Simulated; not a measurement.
```yaml
crystal:
  lattice:
    - [0.00000, 2.56425, 2.56425]
    - [2.56425, 0.00000, 2.56425]
    - [2.56425, 2.56425, 0.00000]
  atoms:
    - { symbol: Be, position: [0.00000, 0.00000, 0.00000] }
    - { symbol: Se, position: [0.25000, 0.25000, 0.25000] }
```

Levels: band masses from HSE06, rigid bands run with an electronic-structure code; dielectric response from LDA run with an electronic-structure code.

Problem. How strongly do carriers couple to polar optical modes here, and what mobility does that allow at 300 K?

Solution. electrons: mass 0.34 mₑ, α = 0.26, about 1420 cm²/(V·s) by the iterated Boltzmann equation for weak coupling (ε∞ 6.1, static ε 7.6, LO 72 meV).

Model: isotropic Fröhlich coupling of one parabolic band to one effective longitudinal optical (LO) phonon, from the dielectric constants and phonon modes at the zone centre, chosen so that α equals the sum over the polar modes. Acoustic, nonpolar, intervalley and impurity scattering are left out, and they lower the mobility further; with several valleys or bands the averaged mass is a rough stand-in. Semilocal functionals tend to overestimate ε∞, which makes α low and the mobility high.
